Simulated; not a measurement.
Defect migration in ZnAu (Pm-3m): Au vacancy, neutral cell. Level of theory: PBE, PAW (plane waves to 420 eV).

Settings: 36 host sites, the relaxed PBE lattice, a 2×2×3 k-point mesh shifted by half a step, smearing 0.10 eV, spin-restricted, no image-charge correction. No zero-point or tunnelling terms. Spin-orbit coupling is left out. Forms of the defect that were not tried may lie lower.

Barriers: single points on a 3×3×5 k-point mesh shifted by half a step at the bands' geometries.

The step: a nearby Au atom hops onto the vacant site. Atoms about the jump, Cartesian Å from the middle of the jump, before and after:

```tsv
atom	x0	y0	z0	x1	y1	z1
Au1	1.63	0.00	0.00	-1.63	0.00	0.00
Zn2	-0.10	-1.50	1.45	0.10	-1.50	1.45
Zn3	-0.10	-1.50	-1.45	0.10	-1.50	-1.45
Zn4	-0.10	1.50	1.45	0.10	1.50	1.45
Zn5	-0.10	1.50	-1.45	0.10	1.50	-1.45
Au6	1.50	0.00	3.19	1.60	0.00	3.19
Au7	-1.60	0.00	3.19	-1.50	0.00	3.19
Au8	1.64	-3.24	0.00	1.60	-3.23	0.00
Au9	-1.60	-3.23	0.00	-1.64	-3.24	0.00
Au10	1.64	3.24	0.00	1.60	3.23	0.00
Au11	-1.60	3.23	0.00	-1.64	3.24	0.00
Zn12	3.18	-1.60	1.64	3.10	-1.50	1.45
Zn13	3.18	-1.60	-1.64	3.10	-1.50	-1.45
Zn14	3.18	1.60	1.63	3.10	1.50	1.45
Zn15	-3.10	-1.50	1.45	-3.18	-1.60	1.63
Zn16	-3.10	-1.50	-1.45	-3.18	-1.60	-1.63
Zn17	3.18	1.60	-1.63	3.10	1.50	-1.45
Zn18	-3.10	1.50	1.45	-3.18	1.60	1.64
Zn19	-3.10	1.50	-1.45	-3.18	1.60	-1.64
```

Problem. Where do these atoms stand at the saddle point, and how high is it?

Solution. 
| atom | x | y | z |
|---|---|---|---|
| Au1 | 0.00 | -0.01 | 0.00 |
| Zn2 | 0.00 | -1.89 | 1.75 |
| Zn3 | 0.00 | -1.89 | -1.75 |
| Zn4 | 0.00 | 1.88 | 1.74 |
| Zn5 | 0.00 | 1.88 | -1.74 |
| Au6 | 1.48 | 0.00 | 3.18 |
| Au7 | -1.48 | 0.00 | 3.18 |
| Au8 | 1.62 | -3.25 | 0.00 |
| Au9 | -1.62 | -3.25 | 0.00 |
| Au10 | 1.62 | 3.25 | 0.00 |
| Au11 | -1.63 | 3.25 | 0.00 |
| Zn12 | 3.02 | -1.44 | 1.50 |
| Zn13 | 3.02 | -1.44 | -1.51 |
| Zn14 | 3.02 | 1.44 | 1.50 |
| Zn15 | -3.03 | -1.44 | 1.50 |
| Zn16 | -3.03 | -1.44 | -1.51 |
| Zn17 | 3.03 | 1.44 | -1.50 |
| Zn18 | -3.03 | 1.44 | 1.50 |
| Zn19 | -3.03 | 1.44 | -1.51 |
It lies 0.80 eV above the start and 0.80 eV above the end. The saddle point's order was not checked, and it lies on a symmetry element of the cell, where a band can be held.
